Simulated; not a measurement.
# Carrier properties of CsCaBr₃ (Pm-3m)

Here is the system:

```xyz
5
Lattice="5.6401 0.0000 0.0000 0.0000 5.6401 0.0000 0.0000 0.0000 5.6401" Properties=species:S:1:pos:R:3 pbc="T T T"
Cs     0.0000     0.0000     0.0000
Ca     2.8200     2.8200     2.8200
Br     2.8200     0.0000     2.8200
Br     0.0000     2.8200     2.8200
Br     2.8200     2.8200     0.0000
```

Calculation: PBEsol, rigid bands (plane waves, PAW, scalar-relativistic). How the cell was made: cell and atoms relaxed with PBEsol.

The band gap is 4.40 eV, the electron conductivity mass (300 K, dilute) is 0.34 mₑ and the effective density of states N_c (300 K) is 4.6e18 cm⁻³. The density-of-states mass, electrons comes out as 0.32 mₑ. The Seebeck coefficient, n-type 1e19 cm⁻³, 300 K comes out as -168 μV/K.

Rigid bands; masses and Seebeck coefficients take one relaxation time τ for all states and one kind of carrier; polarons and phonon drag are left out. Spin-orbit coupling is left out.

Computed structure, not matched to a measured one here, so possibly hypothetical: CsCaBr3 (Pm-3m).
